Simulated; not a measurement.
Functionals compared on H on the 1x1 (0001) surface of hexagonal WC (cut with top plane W), one in a 2x2 cell, started at the site 'bridge W-W (span 2.9 Å)', in the program (plane waves, PAW). The structure was relaxed with PBE; the other rows are single points on it, each with its references at the same level. Cutoff 420 eV (500 eV for r2SCAN).

Slab: 29 atoms, 8.4 Å thick at the start under the adsorbate (thin: gaps and levels are the slab's own); k 6x6x1, smearing 0.1 eV, dipole-corrected; 12 atoms held, the rest relaxed; symmetry of the start imposed; no spin, no spin-orbit, no U, no dispersion correction. At the end it is bonded to 3 W. In PBE it is, or lies within 0.03 eV of, the lowest of the starts that converged. These notes are the PBE run's. Adsorption energies are against ½ H2(g). A negative adsorption energy means that the adsorbate is more stable on the surface than in its reference.

| functional | adsorption energy (eV) | work function of the top face (eV) | change of the work function (eV) | rough cost of the single point |
|---|---|---|---|---|
| PBE | -0.89 | 4.55 | -0.35 | – |
| RPBE | ? | ? | ? | very roughly 2.6 core-minutes |
| r2SCAN | -0.99 | 4.61 | -0.46 | around 4 core-minutes (rough) |

Question: Complete the blanks.

Answer: 
- RPBE, adsorption energy (eV): -0.74
- RPBE, work function of the top face (eV): 4.42
- RPBE, change of the work function (eV): -0.36

The program is an electronic-structure code.
